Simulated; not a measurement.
Take FeB4 (space group Pnnm, No. 58; a = 4.4651 Å, b = 5.2606 Å, c = 2.9887 Å; non-magnetic) as the base. Axes: x, y, z lie along a, b, c of the conventional cell.

Computed with PBEsol (plane waves to 420 eV, PAW, scalar-relativistic without spin-orbit coupling).

Strains are applied to the cell and any free atomic positions relax.

One change was made to it. Results:

The shortest interatomic distance decreases by 0.006 Å (1.699 Å → 1.693 Å); the energy goes up by 5.1 meV/atom; the pressure (mean of the normal stresses, compression positive) goes from zero to 6.1 GPa.

**Question.** Which change produced these results?
A. strain tensor (xx, yy, zz, yz, xz, xy) = (+0.65, −2.08, +0.63, +0.04, −0.09, +0.62) %
B. isotropic strain −5.31 %
C. uniaxial strain ε_xx = −2.28 %

**Answer.** C, uniaxial strain ε_xx = −2.28 %. For comparison, the energy relative to the base in the other runs: strain tensor (xx, yy, zz, yz, xz, xy) = (+0.65, −2.08, +0.63, +0.04, −0.09, +0.62) % gives +8.1 meV/atom; isotropic strain −5.31 % gives +194 meV/atom.

Without a gap, meshes like the base's 9×8×14 leave anisotropic stresses uncertain by several tenths of a GPa, and small strain energies with them. No phonon test of stability was made. Starting moments died away, wholly or in part, for the base; another magnetic solution may exist. All final runs are without spin polarisation.

The program is an electronic-structure code.
